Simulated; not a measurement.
Functionals compared on H on the 1x1 (110) surface of rutile TiO2 (cut with top plane O), one in a 2x1 cell, started at the site 'top O', in the program (plane waves, PAW). The structure was relaxed with PBE; the other rows are single points on it, each with its references at the same level. Cutoff 420 eV (500 eV for r2SCAN). The points keep PBE's geometry, so the relaxation of a polaron and the settling of charge on one site are left out.

Host crystal: rutile TiO2, with a band gap (PBE, scalar-relativistic without spin-orbit coupling).

Model: 49-atom slab, 12.7 Å thick at the start under the adsorbate, 4x3x1 mesh, Fermi-Dirac 0.01 eV, dipole correction, 24 atoms held, the rest relaxed; start symmetry kept, larger cells not searched; spin-polarised, ending with about 0.6 μB a cell, a value that depends on the mesh; orders that need a larger cell were not tried, no spin-orbit, no U, no dispersion correction. The slab shows no gap over 0.04 eV on its mesh. At the end it is bonded to O. In PBE it is, or lies within 0.03 eV of, the lowest of the starts that converged. These notes are the PBE run's. r2SCAN: The program's check for a lower electronic state was not made. Adsorption energies are against ½ H2(g). A negative adsorption energy means that the adsorbate is more stable on the surface than in its reference.

| functional | adsorption energy (eV) |
|---|---|
| PBE | 0.20 |
| RPBE | 0.41 |
| r2SCAN | ? |

Task: Complete the blanks.

Result: 
- r2SCAN, adsorption energy (eV): 0.17

The program is a first-principles code.
